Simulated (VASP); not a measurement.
# HgS: energy against strain

HgS (zinc blende, F-43m, 25.515 Å³/atom and stress up to 0.01 GPa in the relaxed cell, cube axes along x, y and z) under an equal strain ε along x and y, with z held. PBEsol in VASP (plane waves, PAW), 480 eV, 10×10×10 Γ-centred mesh, Methfessel-Paxton smearing 0.10 eV; ions are relaxed, or left where forces stay under 0.02 eV/Å, within the symmetry of each cell.

Here s stands for strain and y for E less E0.

| strain (%) | E less E0 (meV/atom) |
|---|---|
| -1.50 | 4.96 |
| -1.00 | 2.24 |
| -0.50 | 0.60 |
| 0.00 | 0.00 |
| 0.50 | 0.40 |
| 1.00 | 1.77 |
| 1.50 | 4.08 |
| 3.00 | ? |

Problem. Using a parabola, estimate the missing y at s = 3.00 from the other rows, showing the fit.

Solution. Least squares gives y = -0.002 - 0.2700·s + 2.0095·s². Residuals (row less fit): 0.036, -0.038, -0.035, 0.002, 0.035, 0.032, -0.034; standard error 0.043 (degrees of freedom: 4). Twice the quadratic coefficient over the volume, 2 × 2.0095 meV × 10⁴ × 0.1602 / 25.515 Å³, is the elastic constants 2(C11 + C12) = 252 ± 2 GPa (± standard error of the fit, which holds the terms cut off). At the withheld row, y = -0.002 - 0.2700 × 3.0 + 2.0095 × 3.0² = 17.274 meV/atom. The calculation gives 16.21 meV/atom, 1.064 meV/atom below the prediction (6.6 % of the range of y in the table). The row lies outside the fitted rows, so this is an extrapolation. From the scatter of the fitted rows alone, a prediction at this place has a standard error of 0.164 meV/atom, so the miss is 6.5 times that.

A polynomial of degree 3 through the 12 other runs of the series gives 16.18 there, so most of the miss is curvature that the fit leaves out. This level leaves no gap over 0.05 eV at strain -1.50, -1.00, -0.50, 0.00, 0.50, 1.00, 1.50 %. Spin-orbit coupling is left out, which can shift these values for the heavy elements here. HgS is here metacinnabar; cinnabar is the stable form. Rows are the converged runs of the series near zero and its far end, less any whose ions stayed unrelaxed beside relaxed ones; series whose fitted rows scatter by over a few per cent of the range, as at a crossing or softening among them, aren't shown in this form. Most that stay on the fit to the last digits aren't either.
